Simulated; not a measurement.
# Response to strain in InMo3Se3

Start from InMo$_{3}$Se$_{3}$ (space group P6_3/m, No. 176; a = 8.7685 Å, c = 4.4768 Å; a cell from a computed database, its experimental status unchecked). Axes: x lies along a and z along c of the hexagonal cell.

Strains are applied to the cell and any free atomic positions relax; under biaxial strain the out-of-plane vector relaxes too.

Level of theory: plane-wave PAW DFT at the PBEsol level (unnamed code 420 eV), no spin-orbit coupling.

Notes on the quantities. pressure: mean of the normal stresses, compression positive.

| change | shortest interatomic distance | pressure |
|---|---|---|
| base | 2.593 Å | 0.0 GPa |
| biaxial strain −4.75 %, plane normal [001], relaxed out of plane | … | … |
| biaxial strain −4.44 %, plane normal [001], relaxed out of plane | 2.569 Å | 2.0 GPa |
| biaxial strain −1.42 %, plane normal [001], relaxed out of plane | 2.585 Å | 0.6 GPa |
| isotropic strain −1.99 % | 2.596 Å | 3.9 GPa |

Question: Complete the table.

Answer: 
- biaxial strain −4.75 %, plane normal [001], relaxed out of plane, shortest interatomic distance: 2.567 Å
- biaxial strain −4.75 %, plane normal [001], relaxed out of plane, pressure: 2.2 GPa

Stability against distortions was not tested. The final runs are not spin-polarised.
